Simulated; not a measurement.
MgSe (Fm-3m), PBEsol with spin-orbit coupling, rigid bands: Condition of this run: hydrostatic pressure 5 GPa (the target of the relaxation). band gap 1.74 eV, N_c = 1.32e19 cm⁻³ and N_v = 4.31e19 cm⁻³ at 300 K, conductivity masses of 0.297 mₑ (electrons) and 0.875 mₑ (holes). Take k_BT = 0.02585 eV.

Q: A film of it is 5 nm thick. Estimate the confinement energies in an infinite well.

A: ħ²π²/(2m t²) = 0.376 eV·nm²/(m/mₑ × t²) gives 50.6 meV for electrons and 17.2 meV for holes, so the gap would widen to about 1.81 eV. Finite barriers and nonparabolic bands lower this, and with several valleys or bands the heaviest mass along the normal sets the lowest level, not this average.

Q: What thermal injection velocity √(2k_BT/πm) limits a ballistic channel?

A: 9.87e6 cm/s for electrons and 5.75e6 cm/s for holes, a ratio of √(m_h/m_e) = 1.72, for dilute carriers.

Q: Find the intrinsic carrier density and the intrinsic Fermi level.

A: n_i = √(N_c N_v) exp(−E_g/2k_BT) = 2.39e19 × exp(−33.65) = 5.8e4 cm⁻³. The level lies (k_BT/2) ln(N_v/N_c) = 15 meV from mid-gap (positive towards the conduction band). Each 0.1 eV added to the gap lowers n_i by a factor of 6.9.

Rigid, parabolic bands with the computed gap; masses take one relaxation time for all states.
